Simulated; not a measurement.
## LiNbO$_{3}$ (space group R3c, No. 161)

```
LiNbO3
1.0
    2.59493     1.49819     4.67214
   -2.59493     1.49819     4.67214
    0.00000    -2.99637     4.67214
Li Nb O
2 2 6
Cartesian
  0.00000   0.00000   9.84844
  0.00000   0.00000   2.84024
  0.00000   0.00000  13.78955
  0.00000   0.00000   6.78134
 -0.64255   1.45889   8.23818
  1.58471  -0.17298   8.23818
 -0.94216  -1.28591   8.23818
  1.01022   1.32520   5.90212
  0.64255  -1.53748   5.90212
 -1.65277   0.21228   5.90212
```

The values are results of Kohn–Sham DFT with the PBE functional, run with PAW and 420 eV plane waves, scalar-relativistic without spin-orbit coupling, earlier PAW set, not measurements. Settings: 8×8×8 k-points, 0.05 eV Fermi–Dirac smearing.

The volume per atom is 10.90 Å³, the density comes out as 4.51 g/cm³ and the band gap is 3.54 eV, indirect, k = (0.125, 0.125, 0.125) → (0, 0.375, -0.375) in the run's primitive reciprocal basis, the latter close to S₀; both are points of the k-mesh. The total energy is -1292.957 eV/atom (σ→0; compares only within this code and set-up).

Whether these cells are dynamically stable was not tested.
